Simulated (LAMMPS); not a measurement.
Molecular dynamics of MoS2 (2H), 672 atoms, at 1200 K and 2 GPa, heated as the crystal.

Computed with classical MD, pair style rebomos, file MoS.rebomos; code LAMMPS.

state found: crystal; no diffusion seen in 21 ps
density: 5.045 ± 0.002 g/cm³
volume per atom: 17.561 ± 0.005 Å³/atom
enthalpy per atom: -6.6737 ± 0.0008 eV/atom
first peak of g(r), Mo-S: 2.45 Å, height 9.1
coordination number of Mo by S: 6.00 (counted to 3.18 Å)
coordination number of S by Mo: 3.00 (counted to 3.18 Å)
most common S-Mo-S angle: at the 3° bin centred on 82.5°, after smoothing over three bins (mean of all 103°)
most common Mo-S-Mo angle: at the 3° bin centred on 79.5°, after smoothing over three bins (mean of all 81°)
cost: around 10 core-minutes (rough)

Potential: file MoS.rebomos of the LAMMPS distribution; its header cites Stewart J A and Spearot D E, Modelling Simul. Mater. Sci. Eng. 21.

Caution: a run this short can hold a crystal over, or a liquid under, the potential's own melting point, which these runs don't give.

States go by the mean squared displacement: a species diffuses where it passes 1.5 Å², still rises and gives D over 1e-6 cm²/s; a crystal has left its structure where atoms lie 0.35 Å off their sites on average or a cubic box changes its shape by 3 %, or the axial ratios of another lie 8 % off the starting cell's, which the potential's own relaxation can also do.

The ± values are statistical; the model's systematic error is not in them.

| r (Å) | g(r), Mo-S |
|---|---|
| 2.100 | 0.000 |
| 2.140 | 0.003 |
| 2.180 | 0.030 |
| 2.220 | 0.177 |
| 2.260 | 0.571 |
| 2.300 | 1.94 |
| 2.340 | 4.46 |
| 2.380 | 7.32 |
| 2.420 | 9.02 |
| 2.460 | 9.07 |
| 2.500 | 7.89 |
| 2.540 | 5.45 |
| 2.580 | 3.17 |
| 2.620 | 1.69 |
| 2.660 | 0.831 |
| 2.700 | 0.351 |
| 2.740 | 0.096 |
| 2.780 | 0.032 |
| 2.820 | 0.002 |
| 2.860 | 0.000 |
| 2.900 | 0.000 |
| 2.940 | 0.000 |
| 2.980 | 0.000 |
| 3.020 | 0.000 |
| 3.060 | 0.000 |
| 3.100 | 0.000 |
| 3.140 | 0.000 |
| 3.180 | 0.000 |
| 3.220 | 0.000 |
| 3.260 | 0.000 |
| 3.300 | 0.000 |
| 3.340 | 0.000 |
| 3.380 | 0.000 |
| 3.420 | 0.000 |
| 3.460 | 0.000 |
| 3.500 | 0.000 |
| 3.540 | 0.001 |
| 3.580 | 0.004 |
| 3.620 | 0.011 |
| 3.660 | 0.047 |
| 3.700 | 0.109 |
| 3.740 | 0.217 |
| 3.780 | 0.409 |
| 3.820 | 0.787 |
| 3.860 | 1.22 |
| 3.900 | 1.77 |
| 3.940 | 2.16 |
| 3.980 | 2.48 |
| 4.020 | 2.49 |
| 4.060 | 2.30 |
| 4.100 | 1.99 |
| 4.140 | 1.58 |
| 4.180 | 1.19 |
| 4.220 | 0.898 |
| 4.260 | 0.722 |
| 4.300 | 0.680 |
| 4.340 | 0.648 |
| 4.380 | 0.614 |
| 4.420 | 0.583 |
| 4.460 | 0.529 |
| 4.500 | 0.470 |
| 4.540 | 0.362 |
| 4.580 | 0.269 |
| 4.620 | 0.183 |
| 4.660 | 0.107 |
| 4.700 | 0.068 |
| 4.740 | 0.050 |
| 4.780 | 0.091 |
| 4.820 | 0.173 |
| 4.860 | 0.366 |
| 4.900 | 0.653 |
| 4.940 | 1.18 |
| 4.980 | 1.74 |
| 5.020 | 2.37 |
| 5.060 | 3.00 |
| 5.100 | 3.28 |
| 5.140 | 3.43 |
| 5.180 | 3.32 |
| 5.220 | 3.10 |
| 5.260 | 2.89 |
| 5.300 | 2.72 |
| 5.340 | 2.56 |
| 5.380 | 2.46 |
| 5.420 | 2.38 |
| 5.460 | 2.26 |
| 5.500 | 1.96 |
| 5.540 | 1.66 |
| 5.580 | 1.28 |
| 5.620 | 0.923 |
| 5.660 | 0.616 |
| 5.700 | 0.417 |
| 5.740 | 0.261 |
| 5.780 | 0.150 |
| 5.820 | 0.070 |
| 5.860 | 0.046 |
| 5.900 | 0.018 |
| 5.940 | 0.007 |
| 5.980 | 0.005 |
| 6.020 | 0.001 |
| 6.060 | 0.001 |
| 6.100 | 0.000 |
